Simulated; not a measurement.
```
CELL_PARAMETERS angstrom
     -6.35339     6.35339     6.35264
      6.35339    -6.35339     6.35264
      6.35239     6.35239    -6.35264
ATOMIC_POSITIONS crystal
  Cd 0.00193 0.23940 0.75000
  Cd 0.98588 0.50007 0.48979
  Cd 0.98659 0.73793 0.23674
  Cd 0.23940 0.00193 0.75000
  Cd 0.00233 0.00233 0.00438
  Cd 0.26278 0.26278 0.50131
  Cd 0.25119 0.49985 0.26326
  Cd 0.51197 0.75431 0.75000
  Cd 0.24608 0.76028 0.01021
  Cd 0.50007 0.98588 0.48979
  Cd 0.49985 0.25119 0.26326
  Cd 0.75431 0.51197 0.75000
  Cd 0.51147 0.51147 0.99869
  Cd 0.74796 0.74796 0.49562
  Cd 0.73793 0.98659 0.23674
  Cd 0.76028 0.24608 0.01021
  Te 0.25381 0.50379 0.00716
  Te 0.25035 0.74911 0.75000
  Te 0.24664 0.99666 0.49284
  Te 0.50379 0.25381 0.00716
  Se 0.25009 0.25009 0.24953
  Se 0.50767 0.50767 0.75000
  Se 0.50338 0.74585 0.49968
  Se 0.75371 0.99617 0.00032
  Se 0.50022 0.00022 0.25000
  Te 0.74911 0.25035 0.75000
  Se 0.74585 0.50338 0.49968
  Se 0.99617 0.75371 0.00032
  Se 0.75056 0.75056 0.25047
  Se 0.99176 0.99176 0.75000
  Te 0.99666 0.24664 0.49284
  Se 0.00022 0.50022 0.25000
```

The mixing enthalpy is taken against the end members in the zinc blende type (which need not be the stable form of CdSe), relaxed in the same cell and mesh.

Computed with PBE (plane waves to 420 eV, PAW). Spin–orbit coupling is left out; with elements this heavy it can move edges by tenths of an eV. Its k-point mesh 3×3×3, Fermi–Dirac width 0.01 eV.

**Question.** Give the composition and order of this alloy cell, and its volume, bond lengths, mixing enthalpy and gap.

**Answer.** A 32-atom cell of Cd(Se,Te) started in the zinc blende structure, site fractions Se 0.625, Te 0.375, short-range order -0.07 in the first shell of the mixed sites (0 is random, a negative value favours unlike neighbours), space group Fmm2 at the end, from a random draw of Se and Te over the anion sites, repeated periodically.
```
Item                                                                                                   Result
----------------------------------------------------------  -------------------------------------------------
volume per atom                                                                                      32.05 Å³
Cd–Se bonds                                                      2.700 Å on average, from 2.680 to 2.724 (40)
Cd–Te bonds                                                      2.841 Å on average, from 2.824 to 2.860 (24)
mixing enthalpy per site of the mixed sublattice                                                       19 meV
departure of the mean lattice parameter from Vegard's line  under 0.15 %, inside the noise of the relaxations
PBE gap over the mesh and listed points off it                                                        0.42 eV
gap bowing from this cell (PBE)                                                                        0.5 eV
```
